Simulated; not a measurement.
**MgB2: stress against strain**

MgB2 (AlB2 type, P6/mmm, 9.623 Å³/atom and stress up to 0.01 GPa in the relaxed cell, c along z) under a strain ε along a direction in the basal plane (axis x), the other axes held. PBE in a plane-wave DFT program (PAW, default set), 420 eV, 22×22×16 Γ-centred mesh, Fermi-Dirac smearing 0.10 eV; ions are relaxed, or left where forces stay under 0.02 eV/Å, within the symmetry of each cell. Stress is positive for a compressed cell.

Here s stands for strain and y for stress xx.

| strain (%) | stress xx (GPa) |
|---|---|
| -1.50 | 6.54 |
| -1.00 | 4.34 |
| -0.50 | 2.16 |
| 0.00 | 0.01 |
| 0.50 | -2.11 |
| 1.00 | -4.19 |
| 1.50 | -6.24 |
| 3.00 | ? |

Fit y against s with a straight line, and predict the withheld value at s = 3.00.

Means: s 0, y 0.073. About the means, the sum of products is -29.835 and the sum of squares of s is 7.0000; the slope is their ratio. Least squares gives y = 0.073 - 4.2621·s. Residuals (row less fit): 0.074, 0.005, -0.044, -0.063, -0.052, -0.001, 0.080; standard error 0.064 (degrees of freedom: 5). The slope gives the elastic constant C11 = about 430 GPa. At the withheld row, y = 0.073 - 4.2621 × 3.0 = -12.713 GPa. The calculation gives -12.08 GPa, 0.633 GPa above the prediction (3.4 % of the range of y with the withheld value included). The row lies outside the fitted rows, so this is an extrapolation. From the scatter of the fitted rows alone, a prediction at this place has a standard error of 0.100 GPa, so the miss is 6.3 times that.

A polynomial of degree 2 through the 12 other runs of the series gives -12.18 there, so most of the miss is curvature that the fit leaves out. In a metal these values are sensitive to mesh and smearing; energies are taken to zero smearing, stresses follow the free energy. Rows are the converged runs of the series near zero and its far end; series whose fitted rows scatter by over a few per cent of the range, as at a crossing or softening among them, aren't shown in this form, nor equations of state whose B0' disagrees with the runs' pressures. Most that stay on the fit to the last digits aren't either.
